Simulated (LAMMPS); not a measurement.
Size series of Ge (diamond structure), shape sphere, heated in steps at 1.8e+12 K/s, fast enough to overshoot.

Method: classical MD, pair style tersoff, file SiCGe.tersoff (SiCGe.tersoff-Si(D)-Ge) (LAMMPS).

| atoms | melting temperature |
|---|---|
| 87 | - |
| 163 | - |
| 633 | about 2230 K (steps of 36 K) |
| 1436 | about 2420 K (steps of 36 K) |

Caution (rows 87; 163): the potential energy dips on heating as the particle rearranges, so no melting point is read from it. The 633-atom particle also rearranges, with a smaller dip between about 545 and 690 K, far below the melting temperature given.

These temperatures lie far above the measured melting point of bulk germanium: they belong to this potential and this fast heating, not to real particles.
